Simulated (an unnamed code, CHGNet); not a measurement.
For Sr₂Sb (I4/mmm, No. 139), the machine-learned potential CHGNet-r²SCAN (trained on r²SCAN data) gives:

- equilibrium lattice constant a = 5.057 Å
- c axis length = 17.885 Å
- enthalpy of formation = -1.104 eV/atom

Q: What does r²SCAN-D4 in the unnamed code (plane waves, PAW) give for the same quantities?

A: 
- lattice constant a: 5.025 Å (drops by 0.6 %)
- lattice parameter c: 17.766 Å (decreases by 0.7 %)
- formation enthalpy: -1.040 eV/atom (moves by +0.064 eV/atom)

Changes are worked out from the printed values.

Unless a cell is named, each level is at its own relaxed cell (CHGNet-r²SCAN 38.11, r²SCAN-D4 37.38 Å³/atom).

Levels without +SOC leave out spin–orbit coupling, which shifts energies and cells of such heavy elements.

The unnamed code's density-functional and Hartree–Fock values are scalar-relativistic unless marked +SOC, with PAW data made under PBE.

The unnamed code is a first-principles code.
